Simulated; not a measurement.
Take AlP in the zinc blende structure (space group F-43m, No. 216; a = 5.479 Å) as the base. Axes: x, y, z lie along the cube axes.

The values are results of r2SCAN (PAW, without spin-orbit coupling), not measurements.

For the base:

```
Quantity    Result
--------  --------
Pressure  0.00 GPa
Band gap   1.93 eV
```

One thing is altered: the symmetric strain tensor [-0.0089 0.0118 -0.0141; 0.0118 -0.0179 -0.0161; -0.0141 -0.0161 -0.0061], atoms relaxed at fixed cell.

Question: What does the calculation give for the pressure after the change?

Answer: The pressure (mean of the normal stresses, compression positive) goes from zero to 3.22 GPa.

Question: What does the calculation give for the band gap after the change?

Answer: The band gap shrinks by 0.323 eV (1.93 eV → 1.60 eV).

Gaps are Kohn–Sham eigenvalue differences; semilocal functionals usually give less than the measured gap. Stability against distortions was not tested.
